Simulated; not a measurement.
Consider this model of amorphous Si24O49Zn.

```yaml
crystal:
  lattice:
    - [10.49299, 0.04765, -0.05647]
    - [0.04765, 10.25770, -0.07828]
    - [-0.05647, -0.07828, 10.34077]
  atoms:
    - { symbol: Si, position: [0.71117, 0.91338, 0.87669] }
    - { symbol: Si, position: [0.39120, 0.89055, 0.30555] }
    - { symbol: Si, position: [0.17659, 0.68118, 0.96142] }
    - { symbol: Si, position: [0.67876, 0.57583, 0.59433] }
    - { symbol: Si, position: [0.76161, 0.15322, 0.02430] }
    - { symbol: Si, position: [0.28834, 0.07176, 0.69150] }
    - { symbol: Si, position: [0.36259, 0.34534, 0.37108] }
    - { symbol: Si, position: [0.15093, 0.85315, 0.81189] }
    - { symbol: Si, position: [0.87375, 0.77858, 0.25980] }
    - { symbol: Si, position: [0.05614, 0.47276, 0.11255] }
    - { symbol: Si, position: [0.11685, 0.20529, 0.46543] }
    - { symbol: Si, position: [0.81039, 0.80599, 0.47734] }
    - { symbol: Si, position: [0.04197, 0.19024, 0.07184] }
    - { symbol: Si, position: [0.45927, 0.61387, 0.37666] }
    - { symbol: Si, position: [0.77319, 0.52085, 0.11776] }
    - { symbol: Si, position: [0.10246, 0.98245, 0.25742] }
    - { symbol: Si, position: [0.92908, 0.96326, 0.68246] }
    - { symbol: Si, position: [0.43059, 0.70124, 0.10354] }
    - { symbol: Si, position: [0.93197, 0.22433, 0.80910] }
    - { symbol: Si, position: [0.60717, 0.30559, 0.22156] }
    - { symbol: Si, position: [0.62413, 0.62704, 0.89066] }
    - { symbol: Si, position: [0.94279, 0.41979, 0.59776] }
    - { symbol: Si, position: [0.50972, 0.03902, 0.68219] }
    - { symbol: Si, position: [0.54047, 0.13888, 0.43065] }
    - { symbol: O, position: [0.94367, 0.36678, 0.74617] }
    - { symbol: O, position: [0.79069, 0.46586, 0.57080] }
    - { symbol: O, position: [0.57495, 0.56797, 0.47446] }
    - { symbol: O, position: [0.46291, 0.02322, 0.35307] }
    - { symbol: O, position: [0.23620, 0.90992, 0.29591] }
    - { symbol: O, position: [0.06569, 0.08028, 0.37936] }
    - { symbol: O, position: [0.11105, 0.32317, 0.12406] }
    - { symbol: O, position: [0.44309, 0.25771, 0.47580] }
    - { symbol: O, position: [0.73520, 0.72473, 0.58360] }
    - { symbol: O, position: [0.23690, 0.71524, 0.81540] }
    - { symbol: O, position: [0.03978, 0.53833, 0.57989] }
    - { symbol: O, position: [0.48749, 0.60760, 0.21939] }
    - { symbol: O, position: [0.34910, 0.50295, 0.40323] }
    - { symbol: O, position: [0.84486, 0.92975, 0.80532] }
    - { symbol: O, position: [0.69446, 0.52006, 0.98153] }
    - { symbol: O, position: [0.64734, 0.20558, 0.33907] }
    - { symbol: O, position: [0.12464, 0.06874, 0.12879] }
    - { symbol: O, position: [0.61522, 0.57234, 0.74010] }
    - { symbol: O, position: [0.90424, 0.44365, 0.09027] }
    - { symbol: O, position: [0.08781, 0.56315, 0.23601] }
    - { symbol: O, position: [0.10172, 0.54504, 0.97876] }
    - { symbol: O, position: [0.19308, 0.15177, 0.59566] }
    - { symbol: O, position: [0.69269, 0.43997, 0.22622] }
    - { symbol: O, position: [0.59075, 0.95808, 0.78694] }
    - { symbol: O, position: [0.86139, 0.93793, 0.54388] }
    - { symbol: O, position: [0.05266, 0.86522, 0.68871] }
    - { symbol: O, position: [0.95261, 0.11847, 0.69170] }
    - { symbol: O, position: [0.79340, 0.20865, 0.87960] }
    - { symbol: O, position: [0.49017, 0.66398, 0.96268] }
    - { symbol: O, position: [0.22204, 0.99452, 0.81063] }
    - { symbol: O, position: [0.27882, 0.68441, 0.08000] }
    - { symbol: O, position: [0.41462, 0.76529, 0.40347] }
    - { symbol: O, position: [0.92326, 0.71510, 0.40232] }
    - { symbol: O, position: [0.44845, 0.85036, 0.16198] }
    - { symbol: O, position: [0.08637, 0.81735, 0.95393] }
    - { symbol: O, position: [0.60311, 0.08390, 0.56539] }
    - { symbol: O, position: [0.89166, 0.16677, 0.11322] }
    - { symbol: O, position: [0.04498, 0.19591, 0.91439] }
    - { symbol: O, position: [0.41487, 0.15355, 0.74817] }
    - { symbol: O, position: [0.70545, 0.75966, 0.90233] }
    - { symbol: O, position: [0.74910, 0.84830, 0.33514] }
    - { symbol: O, position: [0.81601, 0.67094, 0.15989] }
    - { symbol: O, position: [0.99381, 0.29947, 0.49906] }
    - { symbol: O, position: [0.21754, 0.28890, 0.37731] }
    - { symbol: O, position: [0.38356, 0.96185, 0.61783] }
    - { symbol: O, position: [0.64070, 0.23297, 0.08469] }
    - { symbol: O, position: [0.71760, 0.00031, 0.00987] }
    - { symbol: O, position: [0.98630, 0.87858, 0.22183] }
    - { symbol: O, position: [0.45107, 0.33103, 0.23804] }
    - { symbol: Zn, position: [0.06975, 0.56609, 0.40976] }
```

Methods: PBE, scalar-relativistic without spin-orbit coupling; r2SCAN, scalar-relativistic without spin-orbit coupling; HSE06, scalar-relativistic without spin-orbit coupling. Neutral PBE cell, which sets geometry, pressure and energy: sampling: a 2×2×2 Γ-centred mesh; Fermi-Dirac width 0.02 eV; no spin polarisation. Exact exchange is cut at the faces of this 10 Å cell, which leaves hybrid gaps a finite-size error.

Preparation: random packing, a CHGNet melt and quench, and a DFT relaxation. O atoms were pushed apart under 1.9 Å during the dynamics, to hinder bonds among them. The hot cell started wider than the set density and was brought back towards it in steps. It is the lowest in DFT energy of 2 quenches. It is a model cell: composition and starting density were chosen by hand, and all elements were melted together. No dispersion term was used. Its density started from a set value of 2.27 and ended at 2.27 g/cm³. Cooling (nominally 480 K/ps over its main leg) ran many orders faster than in experiment, which tends to leave more defects and strain. One small periodic cell is one sample of the glass; other quenches scatter about these values. The volume was held where the preparation left it and the shape relaxed.

Problem. Give the pressure and the spacing of the highest filled and lowest empty levels.

Solution. 
```json
{
 "Pressure on a 2×2×2 Γ-centred mesh": "-0.05 GPa",
 "Largest force and stress component on that mesh (the relaxation ran on the zone centre alone)": "0.03 eV/Å and 0.1 GPa",
 "Level gap on a 2×2×2 Γ-centred mesh (PBE)": "4.54 eV",
 "Level gap at the zone centre (PBE)": "4.54 eV",
 "Level gap at the zone centre (r2SCAN)": "5.15 eV",
 "Level gap at the zone centre (HSE06)": "6.33 eV",
 "Distance between the nearest levels spread over more than a fifth of the atoms or a third of the atoms of their main element (six at least) (PBE, zone centre)": "5.05 eV"
}
```

Problem. At PBE and the zone centre, how localised are the states just below and above the Fermi level (participation number: the atoms over which a state spreads)?

Solution. The highest filled state is spread over 2.5 atoms' worth, largest on O35, with weights by element (charge in smoothed Voronoi cells) O 0.91, Zn 0.06, Si 0.04. The lowest empty state is spread over 49.1 atoms' worth, largest on Zn74, with weights by element (charge in smoothed Voronoi cells) O 0.66, Si 0.25, Zn 0.08.

At PBE the levels at the filled edge of the gap are localised (band-tail or defect states), and the nearest spread-out levels lie 5.1 eV apart at the zone centre.

Bonds are counted up to Si-Si 2.60 Å, Si-O 1.90 Å, Si-Zn 2.56 Å, O-O 1.58 Å, O-Zn 2.26 Å, Zn-Zn 2.68 Å. Two cations that share two anions don't count as bonded, nor two that share one unless they lie closer than Si-Si 2.38 Å, Si-Zn 2.49 Å, Zn-Zn 2.61 Å.

Added carriers, by PBE, scalar-relativistic without spin-orbit coupling run with an electronic-structure code on the zone centre alone. Charged cells keep the cell fixed and stand in a uniform background, with no image correction, at a width of 0.01 eV; where the count is odd the moment is locked at 1 μB, unless the neutral cell bore moments. Each starts from the undistorted neutral geometry alone. PBE's self-interaction favours spread-out carriers, so it can miss traps that a hybrid finds.

Problem. What happens at PBE when the cell takes an extra electron and the atoms relax?

Solution. Relaxation lowers the charged cell by 0.11 eV. The largest moves are Zn74 0.64 Å, O44 0.20 Å, O43 0.09 Å, Si10 0.08 Å. The level that holds the added charge spreads over 5.5 atoms' worth, most on Zn74 (weight 0.41): a localised (trapped) carrier, which neighbours of that atom can share. No bond crosses its cut-off with a change of over 0.15 Å (metal-metal contacts aside). Made neutral again at that geometry, the cell lies +0.81 eV from the neutral start.

Problem. What happens at PBE when the cell takes a hole and the atoms relax?

Solution. Relaxation lowers the charged cell by 0.10 eV. The largest moves are O44 0.08 Å, O31 0.08 Å, Zn74 0.07 Å, Si22 0.06 Å. The level that was emptied spreads over 7.2 atoms' worth, most on O35 (weight 0.31): a partly localised carrier. No bond crosses its cut-off with a change of over 0.15 Å (metal-metal contacts aside). Made neutral again at that geometry, the cell lies +0.17 eV from the neutral start.
